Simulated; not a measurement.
```xyz
40
Lattice="4.6965 0.0000 0.0000 0.0000 6.6248 0.0000 0.0000 0.0000 46.9382" Properties=species:S:1:pos:R:3 pbc="T T T"
In     0.0000     0.0537     0.0803
Sb     2.3482     1.6791    -0.0297
In     2.3482     3.2634     2.3458
Sb     0.0000     4.9236     2.3495
In     0.0000    -0.0292     4.6899
Sb     2.3482     1.6275     4.7043
In     2.3482     3.2853     7.0482
Sb     0.0000     4.9416     7.0412
In     0.0000    -0.0258     9.3886
Sb     2.3482     1.6306     9.3954
In     2.3482     3.2886    11.7408
Sb     0.0000     4.9451    11.7387
In     0.0000    -0.0225    14.0859
Sb     2.3482     1.6338    14.0887
In     2.3482     3.2911    16.4351
Sb     0.0000     4.9473    16.4348
In     0.0000    -0.0211    18.7825
Sb     2.3482     1.6350    18.7825
In     2.3482     3.2911    21.1298
Sb     0.0000     4.9473    21.1302
In     0.0000    -0.0225    23.4790
Sb     2.3482     1.6338    23.4763
In     2.3482     3.2886    25.8242
Sb     0.0000     4.9451    25.8263
In     0.0000    -0.0258    28.1764
Sb     2.3482     1.6306    28.1696
In     2.3482     3.2853    30.5168
Sb     0.0000     4.9416    30.5238
In     0.0000    -0.0292    32.8751
Sb     2.3482     1.6275    32.8606
In     2.3482     3.2634    35.2192
Sb     0.0000     4.9236    35.2155
In     0.0000     0.0537    37.4847
Sb     2.3482     1.6791    37.5946
Cd     2.3482     3.3827    39.8467
Te     0.0000     5.0766    39.9235
Cd     0.0000     0.1662    42.2516
Te     2.3482     1.8061    42.2516
Cd     2.3482     3.3827    44.6564
Te     0.0000     5.0766    44.5796
```

These are PBE (plane waves to 420 eV, PAW) values and carry that method's errors. Spin–orbit coupling is left out; with elements this heavy it can move edges by tenths of an eV. Its k-point mesh 7×5×1, Fermi–Dirac width 0.01 eV.

Question: This cell holds two materials in layers. Name them, and give its gap.

Answer: A (110) superlattice of 17 layers of InSb and 3 of CdTe (both in the zinc blende type), in-plane lattice that of InSb; the cell holds In17Sb17Cd3Te3; the substrate's cell, relaxed on its own mesh, departs from cubic by 0.3 %.
| Property | Result |
|---|---|
| strain of bulk CdTe held on this lattice, in plane and along the normal | +0.37 and +0.11 %, then -0.18 % |
| PBE gap of the superlattice over the mesh and listed points off it | under 0.05 eV, a closing that PBE's small gaps can cause |
